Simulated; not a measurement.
Substrate model: wurtzite AlN(10-10), 3x2 cell, 3 double layers, lowest double layer fixed; cell 9.3 x 10.0 Å; about 6 Å thick over the host's atoms, 24 atoms held. All values below come from PBE-D3(BJ) (plane waves to 420 eV, PAW). k mesh 1 x 1 x 1. The slab states were run without spin polarisation. No spin-orbit coupling. Results hold for this slab, coverage and mesh. No zero-point or entropy terms are included. Each state was relaxed from one prepared geometry.

One TMI a cell is brought to wurtzite AlN(10-10). Relaxed result near the molecule:

| atom | x (Å) | y (Å) | z (Å) |
|---|---|---|---|
| Al(1) | 0.020 | 10.063 | 7.014 |
| Al(2) | 1.557 | 2.469 | 6.437 |
| N(12) | 0.017 | 6.827 | 7.223 |
| Al(14) | 1.546 | 7.407 | 6.398 |
| N(15) | 1.554 | 9.305 | 6.333 |
| N(24) | 3.110 | 1.860 | 7.188 |
| Al(25) | 3.103 | 10.080 | 6.927 |
| N(36) | 3.120 | 6.860 | 7.241 |
| Al(37) | 3.098 | 4.952 | 7.345 |
| N(60) | 6.219 | 6.833 | 7.227 |
| In(a0) | 3.149 | 7.460 | 9.318 |
| C(a1) | 4.901 | 7.135 | 10.536 |
| H(a2) | 4.704 | 6.331 | 11.255 |
| H(a3) | 5.724 | 6.862 | 9.868 |
| H(a4) | 5.148 | 8.052 | 11.085 |
| C(a5) | 1.447 | 8.807 | 9.673 |
| H(a6) | 1.685 | 9.836 | 9.356 |
| H(a7) | 0.610 | 8.385 | 9.094 |
| H(a8) | 1.183 | 8.848 | 10.736 |
| C(a9) | 2.954 | 4.457 | 9.283 |
| H(a10) | 2.272 | 5.059 | 9.920 |
| H(a11) | 2.537 | 3.438 | 9.313 |
| H(a12) | 3.916 | 4.410 | 9.814 |

Q: What is the energy change on arrival against the free TMI and the slab before, and how much of it is dispersion?

A: -2.51 eV (negative: bound); the D3 term gives -0.87 eV of it. Bonds to the surface: N(36)-In(a0) 2.16 Å, Al(37)-C(a9) 2.01 Å. A bond of the molecule or of the site has already stretched, broken or formed on arrival.

Here TMI is trimethylindium.
